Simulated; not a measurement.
# Relaxed reversal path of wurtzite CdSe

Climbing-image nudged elastic band at fixed cell from the polar structure to its inverse, DFT at the PBEsol level. P counts from the mean of the two ends.

```csv
image,s (Å),E (meV/atom),P (μC/cm²)
0,0.00,0.0,49.3
1,0.33,66.3,35.0
2,0.66,145.6,20.4
3,0.99,144.0,7.8
4,1.32,128.0,-4.9
5,1.65,155.0,-14.2
6,1.92,123.8,-25.5
7,2.19,48.2,-37.8
8,2.46,0.0,-49.3
```

The cell is clamped and the switching is periodic in it; domain walls, strain relief and fields are absent. Other reversal paths can lie lower, and the path does not show that the crystal can be switched.

The PAW data sets were generated under PBE and serve the other functionals too.
